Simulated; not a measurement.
By hand: energy of one form of H8C5 over another

This concerns the energy of one form of H8C5 over another. The value is E(A) − E(B), in meV per atom. Both forms are molecular crystals of the same cage hydrocarbon, the bicyclopentane whose bridgehead CH groups are joined only by single methylene bridges. They differ in packing, not in the isomer.

A: H8C5 (P2₁2₁2₁), 52 atoms in the cell; this is a structure built by hand that this text hasn't matched to a measured one. Conventional cell: a = 5.1572 Å, b = 8.9622 Å, c = 9.5155 Å, α = 90.00°, β = 90.00°, γ = 90.00°.

B: H8C5 (Pbcn), 52 atoms in the cell; this is a structure built by hand that this text hasn't matched to a measured one. Conventional cell: a = 8.041 Å, b = 5.936 Å, c = 9.162 Å, α = β = γ = 90.00°.

Setting: static, neutral cells (PAW) whose structures rest at the PBE+D3(BJ) level. The program runs with its default PAW set. Other levels take these structures. The lattices are those relaxed with PBE+D3(BJ), so at other levels the solids can be strained, which adds to the spread. Larger cells are relaxed from a start prepared with the learned potential CHGNet, on a coarser mesh till forces fall under 0.03 eV/Å, which some starts already meet.

Total energies of the cells in eV, at zero smearing width. They compare only within one column; the weights balance every element.

```json
[
 {"cell": "A: H8C5 (P2₁2₁2₁)", "atoms": "52", "weight": "+1", "PBE+D3(BJ)": "-5526.58584", "LDA": "-5354.04828"},
 {"cell": "B: H8C5 (Pbcn)", "atoms": "52", "weight": "−1", "PBE+D3(BJ)": "-5526.62409", "LDA": "-5354.09146"}
]
```

PBE+D3(BJ): (-5526.58584) − (-5526.62409) = 0.038 eV; dividing by 52 atoms gives 1 meV/atom.

LDA: (-5354.04828) − (-5354.09146) = 0.043 eV; dividing by 52 atoms gives 1 meV/atom.
